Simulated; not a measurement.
Consider this model of liquid or glassy (it is in mid-quench) Si$_{24}$O$_{48}$Al. The frame is taken from the quench, at a set temperature of 2537 K (mean kinetic temperature of the ramp that ends there 2781 K), run with the CHGNet potential and a short-range wall. O atoms were pushed apart under 1.9 Å during the dynamics, to hinder bonds among them. The volume is set by the preparation, not predicted. It is a model cell: composition and starting density were chosen by hand, and all elements were melted together. Formal charges leave 3 electrons over. Levels lie close to the Fermi energy in this frame, and no moments were tried. The stretch lasted under a few ps.

```
AlO48Si24
1.0
   10.31124     0.00000     0.00000
    0.00000    10.31124     0.00000
    0.00000     0.00000    10.31124
Si O Al
24 48 1
Direct
  0.71121   0.31434   0.02909
  0.07004   0.58998   0.37015
  0.53869   0.91631   0.97122
  0.88314   0.69533   0.55764
  0.29715   0.37722   0.71661
  0.72578   0.96784   0.60162
  0.54047   0.17644   0.11254
  0.72995   0.47205   0.43326
  0.06069   0.97880   0.96140
  0.34066   0.11402   0.61728
  0.03532   0.12013   0.69926
  0.84231   0.35576   0.76676
  0.46420   0.87069   0.58504
  0.84182   0.53162   0.18000
  0.25221   0.78736   0.37961
  0.35669   0.26354   0.33549
  0.21903   0.52532   0.95090
  0.28902   0.79865   0.07759
  0.47165   0.43290   0.51821
  0.78235   0.81526   0.05855
  0.09467   0.21108   0.19825
  0.69651   0.75210   0.75687
  0.69682   0.26368   0.57649
  0.07129   0.43563   0.84142
  0.71606   0.12656   0.64040
  0.35083   0.16201   0.47192
  0.03488   0.67884   0.49711
  0.22480   0.27072   0.26431
  0.70908   0.72007   0.90822
  0.23275   0.64048   0.05285
  0.75650   0.89448   0.75020
  0.20999   0.90323   0.98102
  0.13862   0.39359   0.99595
  0.54296   0.29574   0.53593
  0.08310   0.05432   0.83434
  0.54313   0.34314   0.06679
  0.94954   0.08127   0.57321
  0.56836   0.97787   0.53892
  0.53450   0.74015   0.70367
  0.45215   0.79646   0.99799
  0.65478   0.90522   0.06932
  0.33441   0.48588   0.84558
  0.40096   0.40287   0.37452
  0.71403   0.54630   0.27721
  0.85995   0.68583   0.11912
  0.92095   0.47152   0.81349
  0.92756   0.21720   0.76889
  0.12676   0.09066   0.09768
  0.15757   0.13950   0.60059
  0.75513   0.29790   0.43005
  0.11527   0.87316   0.43030
  0.35364   0.96661   0.64651
  0.02916   0.11924   0.32598
  0.70593   0.17528   0.10253
  0.36046   0.24126   0.71741
  0.32253   0.47314   0.57759
  0.13323   0.33086   0.71850
  0.21007   0.63872   0.35292
  0.45899   0.07273   0.01110
  0.37316   0.80084   0.48172
  0.77187   0.39028   0.63665
  0.72973   0.32600   0.86285
  0.84963   0.56432   0.45406
  0.12890   0.58099   0.83722
  0.92215   0.88538   0.00436
  0.58665   0.53151   0.52022
  0.83608   0.42209   0.06851
  0.44382   0.14728   0.23908
  0.00404   0.51646   0.25442
  0.80614   0.84917   0.54065
  0.28709   0.83081   0.22259
  0.79143   0.65751   0.66936
  0.07948   0.05192   0.46075
```

The numbers are results of PBE, scalar-relativistic without spin-orbit coupling (plane waves to 420 eV, PAW), not measurements. Sampling: the zone centre alone; Fermi-Dirac width 0.1 eV; no spin polarisation, though the count of electrons is odd. One k-point is coarse where levels lie close to the Fermi energy, as here: forces can move by some tenths of an eV/Å on a denser mesh.

Task: What static pressure (without the ions' kinetic part) does the frame have on this sampling and cutoff?

Result: 0.44 GPa

Task: Predict the force on each atom.

Result: 
```json
[
 {"atom": "Si1", "Fx": "-0.91", "Fy": "3.11", "Fz": "-1.93"},
 {"atom": "Si2", "Fx": "-2.06", "Fy": "-0.69", "Fz": "1.77"},
 {"atom": "Si3", "Fx": "-2.15", "Fy": "4.20", "Fz": "-2.67"},
 {"atom": "Si4", "Fx": "-0.13", "Fy": "0.95", "Fz": "-4.36"},
 {"atom": "Si5", "Fx": "-2.25", "Fy": "5.12", "Fz": "0.62"},
 {"atom": "Si6", "Fx": "0.25", "Fy": "0.61", "Fz": "2.27"},
 {"atom": "Si7", "Fx": "-2.93", "Fy": "0.21", "Fz": "-0.80"},
 {"atom": "Si8", "Fx": "-2.41", "Fy": "-0.56", "Fz": "-1.60"},
 {"atom": "Si9", "Fx": "1.90", "Fy": "-1.66", "Fz": "7.22"},
 {"atom": "Si10", "Fx": "-3.52", "Fy": "4.15", "Fz": "-0.50"},
 {"atom": "Si11", "Fx": "-2.54", "Fy": "1.98", "Fz": "0.36"},
 {"atom": "Si12", "Fx": "0.21", "Fy": "-4.59", "Fz": "0.73"},
 {"atom": "Si13", "Fx": "1.03", "Fy": "-3.12", "Fz": "2.69"},
 {"atom": "Si14", "Fx": "0.96", "Fy": "2.82", "Fz": "0.52"},
 {"atom": "Si15", "Fx": "-2.07", "Fy": "3.65", "Fz": "-0.34"},
 {"atom": "Si16", "Fx": "2.40", "Fy": "-5.28", "Fz": "0.08"},
 {"atom": "Si17", "Fx": "4.55", "Fy": "2.38", "Fz": "2.12"},
 {"atom": "Si18", "Fx": "1.03", "Fy": "-1.50", "Fz": "-6.03"},
 {"atom": "Si19", "Fx": "-3.68", "Fy": "-0.06", "Fz": "-1.86"},
 {"atom": "Si20", "Fx": "2.08", "Fy": "-2.63", "Fz": "-4.51"},
 {"atom": "Si21", "Fx": "-2.20", "Fy": "-3.01", "Fz": "1.28"},
 {"atom": "Si22", "Fx": "-2.55", "Fy": "-0.87", "Fz": "1.49"},
 {"atom": "Si23", "Fx": "-1.20", "Fy": "0.10", "Fz": "-3.17"},
 {"atom": "Si24", "Fx": "-1.87", "Fy": "-2.58", "Fz": "-1.93"},
 {"atom": "O25", "Fx": "0.13", "Fy": "-0.95", "Fz": "-0.02"},
 {"atom": "O26", "Fx": "0.23", "Fy": "0.56", "Fz": "-2.31"},
 {"atom": "O27", "Fx": "-1.63", "Fy": "-0.10", "Fz": "2.33"},
 {"atom": "O28", "Fx": "-1.19", "Fy": "0.83", "Fz": "-0.75"},
 {"atom": "O29", "Fx": "0.81", "Fy": "0.37", "Fz": "2.32"},
 {"atom": "O30", "Fx": "1.42", "Fy": "1.88", "Fz": "1.22"},
 {"atom": "O31", "Fx": "-0.96", "Fy": "3.77", "Fz": "-1.05"},
 {"atom": "O32", "Fx": "-1.48", "Fy": "-1.60", "Fz": "0.26"},
 {"atom": "O33", "Fx": "-1.09", "Fy": "0.75", "Fz": "-2.35"},
 {"atom": "O34", "Fx": "0.98", "Fy": "-1.39", "Fz": "2.62"},
 {"atom": "O35", "Fx": "-0.02", "Fy": "0.00", "Fz": "-2.53"},
 {"atom": "O36", "Fx": "2.49", "Fy": "-2.09", "Fz": "-0.22"},
 {"atom": "O37", "Fx": "-0.99", "Fy": "-2.30", "Fz": "0.23"},
 {"atom": "O38", "Fx": "2.35", "Fy": "-1.31", "Fz": "0.04"},
 {"atom": "O39", "Fx": "0.70", "Fy": "3.07", "Fz": "-2.24"},
 {"atom": "O40", "Fx": "-5.40", "Fy": "-2.17", "Fz": "2.37"},
 {"atom": "O41", "Fx": "3.77", "Fy": "0.04", "Fz": "3.44"},
 {"atom": "O42", "Fx": "0.93", "Fy": "-3.03", "Fz": "-1.30"},
 {"atom": "O43", "Fx": "1.60", "Fy": "1.37", "Fz": "-0.43"},
 {"atom": "O44", "Fx": "0.32", "Fy": "-2.66", "Fz": "0.28"},
 {"atom": "O45", "Fx": "-1.28", "Fy": "-0.66", "Fz": "1.06"},
 {"atom": "O46", "Fx": "2.60", "Fy": "2.20", "Fz": "1.20"},
 {"atom": "O47", "Fx": "-0.32", "Fy": "1.82", "Fz": "0.21"},
 {"atom": "O48", "Fx": "-1.85", "Fy": "-0.70", "Fz": "-2.62"},
 {"atom": "O49", "Fx": "4.02", "Fy": "-1.79", "Fz": "-0.05"},
 {"atom": "O50", "Fx": "-0.25", "Fy": "2.84", "Fz": "-1.10"},
 {"atom": "O51", "Fx": "3.46", "Fy": "1.50", "Fz": "-0.79"},
 {"atom": "O52", "Fx": "-0.06", "Fy": "-0.59", "Fz": "1.96"},
 {"atom": "O53", "Fx": "0.43", "Fy": "2.54", "Fz": "-2.90"},
 {"atom": "O54", "Fx": "0.04", "Fy": "-0.92", "Fz": "0.22"},
 {"atom": "O55", "Fx": "2.17", "Fy": "-3.78", "Fz": "0.01"},
 {"atom": "O56", "Fx": "1.67", "Fy": "-2.11", "Fz": "3.26"},
 {"atom": "O57", "Fx": "1.07", "Fy": "3.83", "Fz": "2.59"},
 {"atom": "O58", "Fx": "2.87", "Fy": "-0.32", "Fz": "-0.76"},
 {"atom": "O59", "Fx": "2.79", "Fy": "-0.95", "Fz": "0.17"},
 {"atom": "O60", "Fx": "-0.13", "Fy": "-1.22", "Fz": "-1.71"},
 {"atom": "O61", "Fx": "-1.06", "Fy": "0.08", "Fz": "-0.73"},
 {"atom": "O62", "Fx": "-2.88", "Fy": "-1.19", "Fz": "4.41"},
 {"atom": "O63", "Fx": "1.26", "Fy": "1.82", "Fz": "2.54"},
 {"atom": "O64", "Fx": "-1.81", "Fy": "0.90", "Fz": "-1.10"},
 {"atom": "O65", "Fx": "1.42", "Fy": "2.20", "Fz": "-0.63"},
 {"atom": "O66", "Fx": "3.33", "Fy": "0.89", "Fz": "-1.86"},
 {"atom": "O67", "Fx": "-1.86", "Fy": "-1.56", "Fz": "0.31"},
 {"atom": "O68", "Fx": "0.83", "Fy": "2.90", "Fz": "1.07"},
 {"atom": "O69", "Fx": "-2.56", "Fy": "-0.32", "Fz": "-1.84"},
 {"atom": "O70", "Fx": "1.92", "Fy": "-1.68", "Fz": "-3.81"},
 {"atom": "O71", "Fx": "0.33", "Fy": "0.48", "Fz": "4.28"},
 {"atom": "O72", "Fx": "-0.76", "Fy": "-1.51", "Fz": "2.85"},
 {"atom": "Al73", "Fx": "-0.32", "Fy": "-2.46", "Fz": "0.42"}
]
```
(forces in eV/Å)
